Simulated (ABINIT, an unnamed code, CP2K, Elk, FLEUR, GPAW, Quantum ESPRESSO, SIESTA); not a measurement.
**Code comparison for ZnO (P6_3mc, 4 atoms in the cell)**

Self-consistent single point.

```xyz
4
Lattice="3.2374 0.0000 0.0000 -1.6187 2.8036 0.0000 0.0000 0.0000 5.2221" Properties=species:S:1:pos:R:3 pbc="T T T"
Zn     1.6187     0.9345     2.6141
Zn     0.0000     1.8691     0.0031
O      1.6187     0.9345     4.5940
O      0.0000     1.8691     1.9829
```

All programs got the same cell, k-point mesh and kind of occupations (in the unnamed code's words: kpoints.mp_grid.grid = 6 6 4; scf.occupations.method = fermi_dirac; scf.occupations.width = 0.0007 Ry); potentials, basis and cutoffs are each program's usual ones.

```tsv
code	model	pressure (GPa)	largest force (eV/Å)	gap on the mesh (eV)	k-points	cutoff
ABINIT	PBE, PAW (JTH v2.0 PBE PAW)	4.81	0.004	0.793	21	60 Ry
Elk	PBE, all-electron FP-LAPW, Elk's shipped species files, LAPW+lo basis	–	–	0.804	28	rgkmax 7.5
GPAW	PBE, GPAW PAW datasets PBE (gpaw-data 1.0.1)	–	0.001	0.791	21	900 eV
CP2K	PBE, GPW, DZVP-MOLOPT-PBE-GTH basis, GTH-PBE potentials (POTENTIAL_UZH)	7.19	0.044	0.771	76	grid 600 Ry
Quantum ESPRESSO	PBE, PseudoDojo standard norm-conserving (PBE) pseudopotentials	5.00	0.004	0.868	21	85 Ry
FLEUR	PBE, all-electron FLAPW (FLEUR), scalar-relativistic valence	–	–	0.829	21	Kmax 4.7 1/bohr
SIESTA	GGA PBE, numerical atomic orbitals DZP, PseudoDojo PBE standard norm-conserving potentials (rewritten from UPF to PSML)	5.51	0.016	1.168	89	grid 400 Ry
unnamed code	PBE, PAW files	5.14	0.002	0.797	21	default
```

A dash marks a value that a program does not give, or that is left out as unsure.

Gaps are read on the mesh.

The spread over the programs that give each value: pressure within 2.38 GPa; largest force within 0.043 eV/Å; gap on the mesh within 0.397 eV.

The starting cell comes from a database of computed structures (which also holds hypothetical and non-ambient phases and stackings), without a prior relaxation at this level. On the unnamed code's run: In the base run, with a pressure of about 6 GPa the cell is away from its equilibrium volume at this level.

### Question
Why do the programs differ, and what cannot be compared?

### Answer
Differences of this kind can come from the potentials, where these differ, and from what each basis and cutoff leave unconverged. The valence holds different numbers of electrons (ABINIT 36, GPAW 36, CP2K 36, Quantum ESPRESSO 52, FLEUR 36, SIESTA 52, the unnamed code 36). The zero of total energies and Fermi levels follows the potentials and each program's conventions, so they are not compared here. CP2K and SIESTA use small atom-centred bases, whose incompleteness enters pressures, forces and empty levels differently from a plane-wave cutoff. Elk and FLEUR treat all electrons, but the usual bases taken here (sphere radii, linearisation, local orbitals, empty states) were not tested for convergence, so the values are no reference for the others. The unnamed code's pressure is given at a fixed set of plane waves, as the other plane-wave codes print theirs; with its correction for the finite basis it is 5.62 GPa (the shift of 0.48 GPa shows how far the cutoff is from converged). The unnamed code's smearing width was typed in Ry to four decimals, so it matches the others to a few per cent. The pressure of GPAW is left out: its cutoff lies under the one at which its stress was checked. The programs reduce the same mesh by symmetry to different extents, which changes the work and not the result. In the pressure, CP2K (by 2.19) lies more than 1 GPa from the median of the plane-wave programs. In the gap, SIESTA (by 0.373) lies more than 0.12 eV from the median of the plane-wave programs.

Keys are those of the unnamed code.
